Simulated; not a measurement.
Take MoN in the rock salt structure (space group Fm-3m, No. 225; a = 4.337 Å; a model cell, its experimental status unchecked; relaxed with 0.1 eV smearing) as the base. Axes: x, y, z lie along the cube axes.

(Cell as relaxed with PBE.)

Levels (PAW): PBE (420 eV, spin-orbit coupling left out); PBEsol (420 eV, no spin-orbit coupling).

Each level relaxes its own structure.

```json
[
 {"base": "volume per atom", "PBE": "10.20 Å³", "PBEsol": "9.90 Å³"},
 {"base": "lattice parameter a", "PBE": "4.337 Å", "PBEsol": "4.294 Å"},
 {"base": "band gap", "PBE": "zero", "PBEsol": "zero"}
]
```

The change: tensile biaxial strain of 1.24 % in the plane normal to [001], as in epitaxy on a mismatched substrate; the out-of-plane cell vector and the atoms relax.

| quantity | PBE | PBEsol |
|---|---|---|
| mean in-plane stress (compression positive) | -7.1 GPa | -8.2 GPa |
| shortest interatomic distance | 2.150 Å | 2.130 Å |
| out-of-plane strain | -0.84 % | -0.78 % |

PBE's in-plane stress lies 1.03 GPa above PBEsol's; PBE's shortest interatomic distance lies 0.020 Å above PBEsol's (0.9 %); PBE's out-of-plane strain lies 0.06 % below PBEsol's. Neither level is exact; PBEsol is the comparison here, not a measurement.

Stability against distortions was not tested. All final runs are without spin polarisation. An odd electron count without spin: MoN.
